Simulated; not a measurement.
Alloy series in Li

Base system: Li in the bcc (W type) structure (space group Im-3m, No. 229; a = 3.435 Å).

The other end (x = 1) is Na in the bcc (W type) structure (space group Im-3m, No. 229): 36.91 Å³/atom, gap zero.

Na replaces a fraction x of Li; each row is one arrangement (x, atoms in the cell, starting space group or random), fully relaxed.

Levels (PAW): PBE (420 eV, scalar-relativistic without spin-orbit coupling); PBEsol (420 eV, spin-orbit coupling left out).

The base cell above is that of PBE; each level relaxes its own structures.

```json
[
 {"case": "x(Na) = 0.333, 3 atoms, I4/mmm", "volume per atom, PBE": "25.59 Å³", "volume per atom, PBEsol": "25.35 Å³"},
 {"case": "x(Na) = 0.5, 4 atoms, P2_1/m", "volume per atom, PBE": "28.48 Å³", "volume per atom, PBEsol": "28.15 Å³"},
 {"case": "x(Na) = 0.75, 4 atoms, Immm", "volume per atom, PBE": "32.71 Å³", "volume per atom, PBEsol": "32.20 Å³"},
 {"case": "x(Na) = 0.75, 4 atoms, R-3m", "volume per atom, PBE": "32.66 Å³", "volume per atom, PBEsol": "32.17 Å³"}
]
```

PBE lies above PBEsol in every row, by 0.24 Å³ to 0.50 Å³. They put the cases in the same order.

Each cell is one ordered arrangement of few atoms, which overstates ordering effects compared with a random alloy. Stability against distortions was not tested. Under x(Na) = 0.333, 3 atoms, I4/mmm and x(Na) = 0.333, 3 atoms, I4/mmm the cell changed shape so far that it is another structure.
